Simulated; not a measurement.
The reference is MgTe in the wurtzite structure (space group P6_3mc, No. 186; a = 4.608 Å, c = 7.501 Å).

Now apply this change: cell and atoms relaxed at P = 0.3 GPa.

Levels (PAW): PBE (420 eV, without spin-orbit coupling); PBE+SOC (420 eV, spin-orbit coupling included).

The geometry is relaxed with PBE.

| Property | Result |
|---|---|
| PBE width of the top valence band | 1.33 eV |
| PBE band gap | 2.41 eV |

### Question
How does going to PBE+SOC change the width of the top valence band and the band gap, and what is the electron mass at that level?

### Answer
The width of the top valence band increases by 0.09 eV, from 1.33 eV to 1.42 eV; the band gap decreases by 0.26 eV (2.41 eV → 2.15 eV); the electron mass (principal values) amounts to 0.16, 0.17, 0.17 mₑ.

Higher levels are single points at the geometry relaxed with the first level. The spin-orbit shifts are approximate. With Te present, leaving out spin-orbit coupling can shift gaps and masses markedly. Masses are band curvatures over ±0.01 Å⁻¹ around the edge. No symmetry-breaking start was tried, so stability is untested.
